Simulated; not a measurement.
Pair distribution function (In-Sb) of InSb (zinc blende), cell In32Sb32, with the crystal as the starting point [in the run: it stayed crystalline; mean temperature 284 K (target 300 K); density 5.23 g/cm³, volume +10 % from the start crystal's; Γ point only, which a denser mesh shifts by -0.6 GPa in pressure and 0.04 eV/Å in forces], from MD at 284 K. These are PBE (plane waves, PAW) values and carry that method's errors. Volume per atom 37.54 Å³, mean pressure -0.1 GPa.

(r (Å), g(r)): (1.90, 0.00); (1.94, 0.00); (1.98, 0.00); (2.02, 0.00); (2.06, 0.00); (2.10, 0.00); (2.14, 0.00); (2.18, 0.00); (2.22, 0.00); (2.26, 0.00); (2.30, 0.00); (2.34, 0.00); (2.38, 0.00); (2.42, 0.00); (2.46, 0.00); (2.50, 0.00); (2.54, 0.00); (2.58, 0.00); (2.62, 0.00); (2.66, 0.05); (2.70, 0.25); (2.74, 1.36); (2.78, 4.36); (2.82, 9.14); (2.86, 13.0); (2.90, 13.8); (2.94, 12.2); (2.98, 8.54); (3.02, 4.67); (3.06, 2.12); (3.10, 0.81); (3.14, 0.36); (3.18, 0.10); (3.22, 0.03); (3.26, 0.00); (3.30, 0.00); (3.34, 0.00); (3.38, 0.00); (3.42, 0.00); (3.46, 0.00); (3.50, 0.00); (3.54, 0.00); (3.58, 0.00); (3.62, 0.00); (3.66, 0.00); (3.70, 0.00); (3.74, 0.00); (3.78, 0.00); (3.82, 0.00); (3.86, 0.00); (3.90, 0.00); (3.94, 0.00); (3.98, 0.00); (4.02, 0.00); (4.06, 0.00); (4.10, 0.00); (4.14, 0.00); (4.18, 0.00); (4.22, 0.00); (4.26, 0.00); (4.30, 0.00); (4.34, 0.00); (4.38, 0.00); (4.42, 0.00); (4.46, 0.00); (4.50, 0.00); (4.54, 0.00); (4.58, 0.00); (4.62, 0.00); (4.66, 0.00); (4.70, 0.00); (4.74, 0.00); (4.78, 0.00); (4.82, 0.00); (4.86, 0.00); (4.90, 0.00); (4.94, 0.00); (4.98, 0.01); (5.02, 0.04); (5.06, 0.07); (5.10, 0.15); (5.14, 0.27); (5.18, 0.47); (5.22, 0.83); (5.26, 1.30); (5.30, 1.92); (5.34, 2.55); (5.38, 3.42); (5.42, 4.18); (5.46, 4.74)

Problem. From the above, determine where the first shell ends and the number of neighbours in it.

Solution. g is nil from 3.3 to 4.9 Å, so any cut there serves; 4.0 Sb round each In and 4.0 In round each Sb in the shell, from n = 4πρ∫r²g(r)dr.
